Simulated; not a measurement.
Consider a 16-atom supercell of BaO in the rock salt structure (space group Fm-3m, No. 225; a = 5.544 Å) at its relaxed geometry.

Method: DFT with r2SCAN, PAW potentials and a 500 eV plane-wave cutoff, no spin-orbit coupling.

Before the change:

The mean distance from the defect site to its nearest host atoms is 2.77 Å and the pressure comes out as 0.0 GPa.

It is then changed as follows: a neutral Ba on a O site (antisite), atoms relaxed at fixed cell, starting from a slightly rattled geometry.

Tabulated Pauling electronegativity and covalent radius: O 3.44, 0.66 Å; Ba 0.89, 2.15 Å.

Problem. How does this affect the mean distance from the defect site to its nearest host atoms, largest displacement of a host atom from its site in the perfect cell and pressure?

Solution. The mean distance from the defect site to its nearest host atoms rises by 0.205 Å (2.77 Å → 2.98 Å); the largest displacement of a host atom from its site in the perfect cell amounts to 0.21 Å; the pressure goes from zero to 4.6 GPa.

The magnetic state is the one reached from the starting moments; the real material's order can differ, and small cells can't hold many antiferromagnetic ones. The cell is small, so the values are those of an ordered compound at a high defect concentration; dilute-limit values will differ. A case with no gap was solved on a k-mesh chosen for an insulator, which is coarse for it. Starting moments died away, wholly or in part, for Ba on a O site (antisite); another magnetic solution may exist. The defect cell is spin-polarised and ends with 0.1 μB.
